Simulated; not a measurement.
Functionals compared on the (311) surface of diamond in its 1x1 cell, relaxed from an ideal cut (the real face may reconstruct), outermost plane spacing 0.27 Å in the ideal cut (one of several cuts of this face), in the program (plane waves, PAW). The structure was relaxed with PBE; the other rows are single points on it, each with its references at the same level. Cutoff 420 eV (500 eV for r2SCAN).

Set-up: 22 atoms, 11.0 Å thick at the start; mesh 10x6x1; 0.025 eV smearing; dipole correction on; all atoms relaxed; held to the part of the start's symmetry that mesh and held atoms allow; no spin (no spin-polarised run to compare, though such a face may carry moments), no spin-orbit, no U. The slab shows no gap on its mesh. These notes are the PBE run's.

```csv
functional,surface energy (J/m²),work function of the top face (eV),ionisation potential (eV),rough cost of the single point
PBE,5.97,5.70,6.98,–
LDA,6.61,6.00,7.24,very roughly 40 core-seconds
PBEsol,6.35,5.77,6.99,very roughly 50 core-seconds
RPBE,5.69,5.58,6.86,roughly 40 core-seconds
r2SCAN,[?],[?],[?],around 70 core-seconds (rough)
```

Question: Fill in the missing entries.

Answer: 
- r2SCAN, surface energy (J/m²): 6.37
- r2SCAN, work function of the top face (eV): 5.81
- r2SCAN, ionisation potential (eV): 7.18

The program is a code for electronic structure.
